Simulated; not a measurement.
## One base run on CrO2 (P4_2/mnm, 6 atoms in the cell) and variants with one or two settings moved

```cif
data_Cr2O4
_chemical_formula_sum 'Cr2 O4'
_space_group_name_H-M_alt 'P 1'
_space_group_IT_number 1
_cell_length_a 4.40919
_cell_length_b 4.40919
_cell_length_c 2.91389
_cell_angle_alpha 90.000
_cell_angle_beta 90.000
_cell_angle_gamma 90.000
loop_
_space_group_symop_operation_xyz
  'x, y, z'
loop_
_atom_site_label
_atom_site_type_symbol
_atom_site_fract_x
_atom_site_fract_y
_atom_site_fract_z
_atom_site_occupancy
Cr1 Cr 0.00000 0.00000 0.50000 1
Cr2 Cr 0.50000 0.50000 0.00000 1
O1 O 0.19726 0.19726 0.00000 1
O2 O 0.80274 0.80274 0.00000 1
O3 O 0.30274 0.69726 0.50000 1
O4 O 0.69726 0.30274 0.50000 1
```
Moments meant for the start (each program seeds them in its own way; μB, in the order of the atoms Cr Cr O O O O): 3.0 3.0 0.0 0.0 0.0 0.0.

Base run A: PBE+U, self-consistent single point.

Its settings: basis.ecutwfc = 420 eV; kpoints.mp_grid.grid = 8 8 11; hamiltonian.xc = pbe; hamiltonian.pseudopotentials = {kind: paw} (the program's default PAW files); hamiltonian.hubbard.sites = [{species: Cr, l: d, u_eff: 3.7}] eV; magnetization.spin_polarized = true; scf.occupations.method = cold; scf.occupations.width = 0.05 eV.

The starting cell comes from a database of computed structures (which also holds hypothetical and non-ambient phases and stackings), without a prior relaxation at this level. The magnetic order is the one reached from the typed start; others were not searched systematically. With U or open f shells several self-consistent states can exist. In the base run, with a pressure of about 12 GPa the cell is away from its equilibrium volume at this level. The program's pressure includes its estimate of the finite-basis (Pulay) stress.

ΔF is the free energy per atom less that of run A. A dash stands where there is no value to compare (another energy zero or no entropy term, no result, no spin, no clean gap, or a mesh too coarse for one). 

These are the values that this program gave, and no reference: magnets with a U can end in a higher state.

Run A gave: pressure (GPa) 11.56; largest force (eV/Å) 0.099; size of the net moment (μB/atom) 0.67; Hubbard energy (eV/atom) 0.938; k-points 90.

Runs:
- B: crystal.symmetry.detect: default → false
- C: hamiltonian.hubbard.sites: [{species: Cr, l: d, u_eff: 3.7}] eV → [{species: Cr, l: d, u_eff: 7.0}] eV
- D: scf.convergence.dr2_threshold: default (1e-07 eV) → 1e-08 eV
- E: kpoints.mp_grid.grid: 8 8 11 → 4 4 6
- F: scf.occupations.method: cold → gaussian; scf.occupations.width: 0.05 eV → 0.2 eV
- G: scf.mixing.preconditioner: default (the program chose Kerker) → kerker; scf.mixing.q_tf: default → 3
- H: scf.mixing.algorithm: default (the program chose MSR1) → broyden
- I: scf.eigensolver.kind: default (the program chose band_cg) → davidson

Task: What does run F change against A?

Result: The free energy falls by 2.0 meV/atom, the pressure goes from 11.56 to 11.68 GPa, the largest force goes from 0.099 to 0.093 eV/Å and the size of the net moment stays at 0.67 μB/atom.

```
run  ΔF (meV/atom)  pressure (GPa)  largest force (eV/Å)  size of the net moment (μB/atom)  Hubbard energy (eV/atom)  k-points
---  -------------  --------------  --------------------  --------------------------------  ------------------------  --------
A             0.00           11.56                 0.099                              0.67                     0.938        90
B             0.00           11.56                 0.099                              0.67                     0.938       354
C                –           22.41                 0.090                              0.67                     1.490        90
D             0.00           11.56                 0.099                              0.67                     0.938        90
E             1.61           11.55                 0.151                              0.67                     0.938        24
F             -2.0           11.68                 0.093                              0.67                     0.937        90
G             0.00           11.56                 0.099                              0.67                     0.938        90
H             0.00           11.56                 0.099                              0.67                     0.938        90
I             0.00           11.56                 0.099                              0.67                     0.938        90
```

Keys are those of the program.
